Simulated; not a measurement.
By hand: energy of one form of TiO2 over another

This concerns the energy of one form of TiO2 over another. The value is E(A) − E(B), in meV per atom.

A: TiO2 (Pbca), 24 atoms in the cell; spin state with PBE: run without spin.
```xyz
24
Lattice="-5.1698 0.0000 0.0000 0.0000 0.0000 -5.5047 0.0000 -9.2581 0.0000" Properties=species:S:1:pos:R:3 pbc="T T T"
Ti    -4.4574    -5.8233    -3.2572
Ti    -0.7124    -3.4348    -2.2474
Ti    -3.2973    -3.4348    -0.5049
Ti    -1.8725    -5.8233    -4.9997
Ti    -1.8725    -8.0638    -2.2474
Ti    -3.2973    -1.1942    -3.2572
Ti    -0.7124    -1.1942    -4.9997
Ti    -4.4574    -8.0638    -0.5049
O     -2.7709    -6.7565    -3.3484
O     -2.3989    -2.5015    -2.1563
O     -4.9838    -2.5015    -0.5960
O     -0.1860    -6.7565    -4.9086
O     -0.1860    -7.1306    -2.1563
O     -4.9838    -2.1275    -3.3484
O     -2.3989    -2.1275    -4.9086
O     -2.7709    -7.1306    -0.5960
O     -0.9462    -9.1635    -0.8161
O     -4.2236    -0.0945    -4.6885
O     -1.6387    -0.0945    -3.5684
O     -3.5311    -9.1635    -1.9362
O     -3.5311    -4.7236    -4.6885
O     -1.6387    -4.5345    -0.8161
O     -4.2236    -4.5345    -1.9362
O     -0.9462    -4.7236    -3.5684
```

B: TiO2 (rutile, P4₂/mnm), 6 atoms in the cell; spin state with PBE: run without spin. Conventional cell: a = b = 4.6433 Å, c = 2.9639 Å, α = β = γ = 90.00°.

The program with PAW potentials; structures come from PBE relaxations, nuclei static, no net charge. The program runs with its default PAW set. Other levels take these structures. The lattices are those relaxed with PBE, so at other levels the solids can be strained, which adds to the spread. Larger cells are relaxed from a start prepared with the learned potential CHGNet, on a coarser mesh till forces fall under 0.03 eV/Å, which some starts already meet. The r2SCAN runs included a D4 dispersion term, which is taken off here; RPBE was run without one.

Total energies of the cells in eV, at zero smearing width. They compare only within one column; the weights balance every element.

| cell | atoms | weight | r2SCAN | RPBE |
|---|---|---|---|---|
| A: TiO2 (Pbca) | 24 | +1 | -29170.44055 | -29171.94069 |
| B: TiO2 (rutile) | 6 | −4 | -7292.55330 | -7292.84770 |

r2SCAN: (-29170.44055) − 4 × (-7292.55330) = -0.227 eV; dividing by 24 atoms gives -9 meV/atom.

RPBE: (-29171.94069) − 4 × (-7292.84770) = -0.550 eV; dividing by 24 atoms gives -23 meV/atom.

Both levels put the Pbca form (brookite) below rutile, whereas calorimetry finds rutile the more stable.

What would follow from the r2SCAN value, taken as it stands: Against the thermal energy at 300 K, k_BT = 25.9 meV, the difference of 9.5 meV per atom is 0.37 k_BT. To turn the order at 1000 K, where k_BT = 86.2 meV, the higher one would need 0.11 k_B per atom more entropy.
